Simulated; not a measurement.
# (CdS)2/(CdSe)16 zinc blende (001) superlattice on CdSe (CdS and CdSe held in this type, which need not be the stable form)

A (001) superlattice of 2 double layers of CdS and 16 of CdSe (both in the zinc blende type), in-plane lattice that of CdSe; the cell holds Cd18S2Se16 (CdS and CdSe held in this type, which need not be the stable form).

These are PBE (plane waves to 420 eV, PAW) values and carry that method's errors. No spin–orbit coupling; PBE gaps are too small against experiment. Its k-point mesh 6×6×1, Fermi–Dirac width 0.01 eV.

| Property | Result |
|---|---|
| period | 55.07 Å |
| in-plane lattice vector | 4.382 Å |
| strain of bulk CdS held on this lattice, in plane and along the normal | +4.57 %, then -6.76 % |
| PBE gap of the superlattice over the mesh and listed points off it | 0.52 eV |

```yaml
crystal:
  lattice:
    - [4.38166, 0.00000, 0.00000]
    - [0.00000, 4.38166, 0.00000]
    - [0.00000, 0.00000, 55.06870]
  atoms:
    - { symbol: Cd, position: [0.00000, 0.00000, 0.00149] }
    - { symbol: S, position: [0.50000, 0.00000, 0.02674] }
    - { symbol: Cd, position: [0.50000, 0.50000, 0.05188] }
    - { symbol: S, position: [0.00000, 0.50000, 0.07702] }
    - { symbol: Cd, position: [0.00000, 0.00000, 0.10227] }
    - { symbol: Se, position: [0.50000, 0.00000, 0.13031] }
    - { symbol: Cd, position: [0.50000, 0.50000, 0.15837] }
    - { symbol: Se, position: [0.00000, 0.50000, 0.18650] }
    - { symbol: Cd, position: [0.00000, 0.00000, 0.21462] }
    - { symbol: Se, position: [0.50000, 0.00000, 0.24275] }
    - { symbol: Cd, position: [0.50000, 0.50000, 0.27088] }
    - { symbol: Se, position: [0.00000, 0.50000, 0.29901] }
    - { symbol: Cd, position: [0.00000, 0.00000, 0.32713] }
    - { symbol: Se, position: [0.50000, 0.00000, 0.35524] }
    - { symbol: Cd, position: [0.50000, 0.50000, 0.38335] }
    - { symbol: Se, position: [0.00000, 0.50000, 0.41145] }
    - { symbol: Cd, position: [0.00000, 0.00000, 0.43954] }
    - { symbol: Se, position: [0.50000, 0.00000, 0.46763] }
    - { symbol: Cd, position: [0.50000, 0.50000, 0.49571] }
    - { symbol: Se, position: [0.00000, 0.50000, 0.52379] }
    - { symbol: Cd, position: [0.00000, 0.00000, 0.55188] }
    - { symbol: Se, position: [0.50000, 0.00000, 0.57996] }
    - { symbol: Cd, position: [0.50000, 0.50000, 0.60804] }
    - { symbol: Se, position: [0.00000, 0.50000, 0.63612] }
    - { symbol: Cd, position: [0.00000, 0.00000, 0.66421] }
    - { symbol: Se, position: [0.50000, 0.00000, 0.69230] }
    - { symbol: Cd, position: [0.50000, 0.50000, 0.72040] }
    - { symbol: Se, position: [0.00000, 0.50000, 0.74851] }
    - { symbol: Cd, position: [0.00000, 0.00000, 0.77662] }
    - { symbol: Se, position: [0.50000, 0.00000, 0.80474] }
    - { symbol: Cd, position: [0.50000, 0.50000, 0.83287] }
    - { symbol: Se, position: [0.00000, 0.50000, 0.86100] }
    - { symbol: Cd, position: [0.00000, 0.00000, 0.88913] }
    - { symbol: Se, position: [0.50000, 0.00000, 0.91725] }
    - { symbol: Cd, position: [0.50000, 0.50000, 0.94538] }
    - { symbol: Se, position: [0.00000, 0.50000, 0.97344] }
```
